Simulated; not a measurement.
Data:

```
PbSe
1.0
    4.28672     0.00000     0.00000
    0.00000     4.28672     0.00000
    2.14336    -2.14336     3.12557
Pb Se
1 1
Direct
  0.00000   0.00000   0.00000
  0.50000   0.50000   0.00000
```

No spin polarisation.

Method: PBE, no spin-orbit coupling. Γ-centred 9×9×9 mesh, Fermi–Dirac width 0.05 eV.

### Question
Predict the band gap and gap character.

### Answer
* **Band gap**: 0.27 eV
* **Gap character**: direct at N

Spin-orbit coupling, missing from the scalar runs, can matter with Pb. The cells carry an imposed strain or load. No phonon test of stability was made. The cell was made from PbSe in the rock salt structure (space group Fm-3m, No. 225) by this change: biaxial strain −2.50 %, plane normal [001], relaxed out of plane. The zero or small gap of PbSe under biaxial strain −2.50 %, plane normal [001], relaxed out of plane can change with the level of theory.
